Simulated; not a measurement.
## diamond: the defect H interstitial started at a bond centre

Computed with PBE, PAW (plane waves to 420 eV). Cell: 216 sites, 3×3×3 repeats of a cell of 8 atoms; final energies on a 2×2×2 shifted mesh. Site at the start: bond centre of C and C, 1.55 Å. Charged cells carry a point-charge image correction with potential alignment at far atoms. Dielectric constants: PBE linear response of the host. Host gap at this level: 4.13 eV. These values are not converged in cell size to better than tenths of an eV. Levels are measured in PBE's own, too narrow, gap. Spin–orbit coupling is left out. Each state is the lowest found from its start.

Formation energies E_f are given with the Fermi level at the valence-band maximum. Chemical conditions: impurity bounded by its compound with the host (Δμ(H) = -0.35 eV, bounded by CH4 molecule; only phases computed here count, gases as isolated molecules at 0 K). Reference phases: H: H2 molecule in a box.

The name describes the start; the neighbours show where the atoms ended.

Charges with a result: +1, 0, −1. Others weren't obtained, and one of them could lie lower, also by skipping a charge.

```json
[
 {"charge": "+1", "moment (μB)": "not spin-polarised", "point group": "C2", "largest move off a lattice site (Å)": "0.25", "neighbours of the last H atom of the defect at the end (Å)": "C 1.15, C 1.15, C 1.74, C 1.75", "image correction with alignment (eV)": "0.32", "E_f, impurity bounded by its compound with the host (eV)": "4.23"},
 {"charge": "0", "moment (μB)": "1.0", "point group": "D3d", "largest move off a lattice site (Å)": "0.36", "neighbours of the last H atom of the defect at the end (Å)": "C 1.14, C 1.14", "image correction with alignment (eV)": "0.00", "E_f, impurity bounded by its compound with the host (eV)": "5.21"},
 {"charge": "−1", "moment (μB)": "not spin-polarised", "point group": "D3d", "largest move off a lattice site (Å)": "0.39", "neighbours of the last H atom of the defect at the end (Å)": "C 1.17, C 1.17", "image correction with alignment (eV)": "0.28", "E_f, impurity bounded by its compound with the host (eV)": "8.32"}
]
```

Point groups are those of the whole cell at tolerances of 0.03 and 0.1 Å ("near" where only the looser one holds); none is given for unsettled states.

No other site or start that was run ended lower by more than 0.1 eV.

Transition levels above the valence-band maximum: ε(+1/0) = 0.98 eV; ε(0/−1) = 3.11 eV. On the lower envelope of the bound states, inside the gap: (+1/0) at 0.98 eV; (0/−1) at 3.11 eV.
